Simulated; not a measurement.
**Response to strain in GeTe**

Base system: GeTe (space group R3m, No. 160).

```
CELL_PARAMETERS angstrom
      2.11331     1.22012     3.63992
     -2.11331     1.22012     3.63992
      0.00000    -2.44024     3.63992
ATOMIC_POSITIONS crystal
  Ge 0.23423 0.23423 0.23423
  Te 0.76577 0.76577 0.76577
```

Cartesian axes are those of the cell as printed.

Strains are applied to the cell and any free atomic positions relax; under biaxial strain the out-of-plane vector relaxes too; under stress the whole cell relaxes.

Levels (PAW): PBE (420 eV, scalar-relativistic without spin-orbit coupling); r2SCAN (500 eV, without spin-orbit coupling).

The base cell above is that of PBE; each level relaxes its own structures.

Notes on the quantities. energy relative to the base: free energy F.

```csv
case,"energy relative to the base, PBE","energy relative to the base, r2SCAN"
"biaxial strain −2.84 %, plane normal [001], relaxed out of plane",+13 meV/atom,+13 meV/atom
"biaxial strain −1.56 %, plane normal [001], relaxed out of plane",+3.8 meV/atom,+4.0 meV/atom
"biaxial strain −0.71 %, plane normal [001], relaxed out of plane",+0.8 meV/atom,+0.8 meV/atom
"biaxial strain −0.62 %, plane normal [001], relaxed out of plane",+0.6 meV/atom,+0.6 meV/atom
"biaxial strain +3.06 %, plane normal [001], relaxed out of plane",+13 meV/atom,+14 meV/atom
"biaxial strain +3.81 %, plane normal [001], relaxed out of plane",+21 meV/atom,+22 meV/atom
isotropic strain −2.64 %,+22 meV/atom,+22 meV/atom
uniaxial strain ε_zz = +1.09 %,+0.4 meV/atom,+0.3 meV/atom
tensor shear ε_xy = −1.13 %,+1.6 meV/atom,+1.6 meV/atom
"strain tensor (xx, yy, zz, yz, xz, xy) = (−1.94, −0.55, +0.84, −1.76, +0.03, +1.32) %",+6.8 meV/atom,+7.1 meV/atom
"uniaxial stress, 1 GPa tension along z",+4.0 meV/atom,+6.4 meV/atom
"strain tensor (xx, yy, zz, yz, xz, xy) = (−1.56, −1.55, +0.16, −0.75, −0.58, −2.02) %",+9.5 meV/atom,+10 meV/atom
```

The two levels differ by at most about 2.4 meV/atom. Near ties aside, they put the cases in the same order.

Stability under load was not tested beyond the relaxation. No dispersion term is included. The crystal is a distorted rock-salt structure, in which each Ge has three short and three longer bonds to Te.
